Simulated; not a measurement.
**Input and output of a self-consistent single point for BaF2 (I4mm, 3 atoms in the cell) (unnamed code)**

Computed with PBE (plane waves, PAW; the unnamed code).

Input:

Unnamed-code input:
```yaml
# BaF2
crystal:
  lattice:
    - [0.000000, 3.090700, 3.090700]
    - [3.090700, 0.000000, 3.090700]
    - [3.090700, 3.090700, 0.000000]
  atoms:
    - { symbol: Ba, position: [0.008089, 0.008089, -0.008089] }
    - { symbol: F, position: [0.250000, 0.250000, 0.250000] }
    - { symbol: F, position: [0.750000, 0.750000, 0.750000] }
basis:
  ecutwfc: 420.0 eV
kpoints:
  mp_grid: { grid: [7, 7, 7] }
hamiltonian:
  xc: pbe
  pseudopotentials: { kind: paw }
scf:
  occupations: { method: fermi_dirac, width: 0.01 eV }
output:
  forces: true
  eigenvalues: true
  stress: true
```

Output, abridged:

```
WARN dft: RAYON_NUM_THREADS=1 ignored (pool sized by the plan → 1); use --threads N
Pseudopotentials: kind: paw
Pseudopotential: Ba, paw, valence charge 10
Pseudopotential: F, paw, valence charge 7
Crystal: 3 atoms, lattice volume = 59.047 Å³
Basis set: ecut = 420 eV, 1139 PW (Γ), exchange–correlation on 60×60×60 points (8 copies of the dense FFT grid, shifted against one another)
Bands: 16, of which v1, the nominal top of the filled ones, is band 12 counted from 1 (11 counted from 0)
Symmetry: 8 space group operations
Space group: I4mm (ITA 107), of the structure as read, at distance tolerance 3.9e-5 Å
k-points: 40 of 343 (time reversal used)
Initial density: superposition of atomic densities (neutral atoms: chi_scale 0, normalization atom), corrected by the library's trained network
Initial wavefunctions: pseudopotential atomic-orbital guess
Eigensolver: davidson
Functional: x = pbe(κ = 0.804, μ = 0.2195149727645171), c = pbe(β = 0.06672455060314922)
SCF iter   1: F=—  HF=-7572.394127 eV  |F-HF|=—  |Δ(HF+E_count)|=         —  Δρ=5.92e-4  dr2=1.58e-4  ethr=1.77e-3  ⟨swp⟩=8.5  Hψ=4653  notcnv=0
all-band conjugate gradients solve this SCF's bands
preconditioner: auto → none
SCF iter   2: F=—  HF=-7572.394746 eV  |F-HF|=—  |Δ(HF+E_count)|=   6.18e-4  Δρ=8.44e-4  dr2=2.88e-4  ethr=6.58e-7  ⟨swp⟩=2.6  Hψ=1656  notcnv=0
SCF iter   3: F=—  HF=-7572.394722 eV  |F-HF|=—  |Δ(HF+E_count)|=   2.35e-5  Δρ=2.28e-4  dr2=2.08e-5  ethr=6.58e-7  ⟨swp⟩=2.0  Hψ=978  notcnv=0
SCF iter   4: F=—  HF=-7572.394860 eV  |F-HF|=—  |Δ(HF+E_count)|=   1.38e-4  Δρ=1.42e-4  dr2=1.02e-5  ethr=8.65e-8  ⟨swp⟩=2.1  Hψ=1263  notcnv=0
SCF iter   5: F=—  HF=-7572.394859 eV  |F-HF|=—  |Δ(HF+E_count)|=   1.29e-6  Δρ=6.16e-5  dr2=1.78e-6  ethr=4.26e-8  ⟨swp⟩=2.5  Hψ=858  notcnv=0
SCF iter   6: F=—  HF=-7572.394859 eV  |F-HF|=—  |Δ(HF+E_count)|=   3.22e-7  Δρ=2.36e-5  dr2=2.83e-7  ethr=7.42e-9  ⟨swp⟩=2.4  Hψ=822  notcnv=0
SCF iter   7: F=-7572.394859 eV  HF=-7572.394859 eV  |F-HF|=2.52e-8  |Δ(HF+E_count)|=   6.69e-8  Δρ=7.37e-6  dr2=2.83e-8  ethr=4.17e-10  ⟨swp⟩=5.6  Hψ=3117  notcnv=0
SCF 1 converged in 7 iterations: F = -7572.394859 eV  dr2 = 2.83e-8
SCF converged after 7 iterations
Free energy (F): -7572.394859 eV
Harris-Foulkes:  -7572.394859 eV  (|F-HF|=2.52e-8)
Internal energy: -7572.394859 eV  (E = F + TS)
E sigma→0 (E₀):  -7572.394859 eV
Fermi energy:    6.655596 eV
--- Per-component energies (eV) ---
  E_band       = -99.521757
  E_kinetic    = 584.148567
  E_local      = -1544.071468  (includes V_loc(G=0)·N_el)
  E_nonlocal   = 203.589591
  E_hartree    = 583.919284
  E_xc         = -330.222645
  E_vxc        = -343.371987  (∫ρ·V_xc dr)
  E_paw        = -5626.646843  (= ΣΔE_a)
  E_vpaw       = -167.652298  (= ΣTr[D̂ρ^β])
  E_aug_tail   = 0.004124  (compensation charges beyond the density's cutoff)
  E_ewald      = -1443.115468
  E_smearing   = -0.000000  (= −TS)
  E_closure    = -0.000000  (closes the sum)
  Σ components = -7572.394859   (vs F -7572.394859, Δ=0.00e0)
--- Forces (eV/Å), atoms counted from 1 ---
  atom   1  Ba    -0.00000000     0.00000000    -0.17589553
  atom   2  F     -0.00000000    -0.00000000     0.08794843
  atom   3  F      0.00000000     0.00000000     0.08794843
  max |Σ_I F_I| component: 1.33e-6 eV/Å
--- Stress (GPa, compression-positive) ---
        1.894055       0.000000       0.000000
        0.000000       1.894055       0.000000
        0.000000       0.000000       1.862150
  P = ⅓ Tr σ = 1.8834 GPa (18.834 kbar)
  The stress holds the Pulay correction. Without it, at fixed plane waves, as pw.x and ABINIT print it: P = 1.4924 GPa
--- Band table (eV; the first three rows and the last of 40) ---
  k-point 0: bands = ["-19.7401", "-15.7359", "-15.6531", "-4.5637", "-4.5637", "-4.5595", "1.7100", "1.7135", "1.7135", "3.1065", "3.1098", "3.1098", "10.0823", "12.5189", "12.5289", "14.7398"]
  k-point 1: bands = ["-19.6993", "-15.7561", "-15.7039", "-4.6118", "-4.5966", "-4.5823", "1.7885", "1.7972", "1.9283", "2.9745", "3.0844", "3.0856", "10.5348", "12.4974", "12.5058", "14.4775"]
  k-point 2: bands = ["-19.6029", "-15.8544", "-15.7698", "-4.6876", "-4.6678", "-4.6524", "1.9700", "1.9756", "2.3989", "2.7309", "3.0450", "3.0460", "11.4753", "12.4847", "12.4892", "13.8930"]
  k-point 39: bands = ["-19.4269", "-16.0339", "-15.8766", "-4.9512", "-4.9482", "-4.4487", "1.7761", "2.7877", "2.8144", "2.8854", "2.9217", "3.0250", "10.6334", "12.4856", "13.6727", "14.5956"]
```

The run converged in 7 iterations.

The starting cell has typed, rounded lattice constants, without a prior relaxation at this level. Its lattice was rescaled by up to half a per cent. One atom was moved a little off its site on purpose. The unnamed code's pressure includes its estimate of the finite-basis (Pulay) stress.
